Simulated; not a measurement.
Si vacancy + 3 H in silicon: one set of geometries, relaxed with PBE, evaluated (PAW, plane waves to 420 eV, 500 eV under r2SCAN) with PBE, r2SCAN.

Set-up: 64-site cell; 2×2×2 shifted k-points; start: the Si site; 3 H on the vacancy's neighbours; charged states image-corrected; not converged in cell size; relaxed from one start, so a lower configuration may exist.

| quantity | PBE | r2SCAN |
|---|---|---|
| host gap (eV) | 0.61 | … |
| ε(0/−1) above the VBM (eV) | 0.51 | not settled |
| neutral formation energy against H2 molecule in a box, silicon (eV) | 1.87 | … |
| largest moment on one atom at charge 0 (μB) | 0.21 | … |

**Question.** Given the lower rungs, what does r2SCAN give?

**Answer.** 
- host gap (eV), r2SCAN: 0.79
- neutral formation energy against H2 molecule in a box, silicon (eV), r2SCAN: 1.82
- largest moment on one atom at charge 0 (μB), r2SCAN: 0.24

The program is a quantum-chemistry and plane-wave code.
